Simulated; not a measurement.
# ZrSe2 under a change: isotropic strain −1.31 %

Take ZrSe₂ in the CdI2 type structure (space group P-3m1, No. 164; a = 3.660 Å, c = 5.841 Å; layered, stacked along the Cartesian z axis; relaxed with 0.1 eV smearing) as the base.

One thing is altered: the cell is scaled by 0.9869 in all directions, atoms relaxed at fixed cell.

Computed with an electronic-structure code, PBEsol-D3(BJ), PAW, cutoff 420 eV, no spin-orbit coupling. Settings: 18×18×10 k-points, 0.1 eV Fermi–Dirac smearing.

The volume per atom drops by 0.88 Å³ to 21.71 Å³ and the space group is still P-3m1 (No. 164). The shortest interatomic distance decreases by 1.34 pm to 264.2 pm and the energy increases by 5.4 meV/atom. The pressure (mean of the normal stresses, compression positive) goes from zero to 2.1 GPa and the band gap is still zero. The largest internal atomic displacement comes out as 0.035 Å.

Final structure:

```
CELL_PARAMETERS angstrom
      3.61199     0.00000     0.00000
     -1.80599     3.12807     0.00000
      0.00000     0.00000     5.76478
ATOMIC_POSITIONS crystal
  Zr 0.00000 0.00000 0.00000
  Se 0.33333 0.66667 0.28143
  Se 0.66667 0.33333 0.71857
```

Whether these cells are dynamically stable was not tested. The final runs are not spin-polarised. Real ZrSe2 is a semiconductor: the zero gap is a result of this level of theory at its own relaxed cell, not a property of the material.
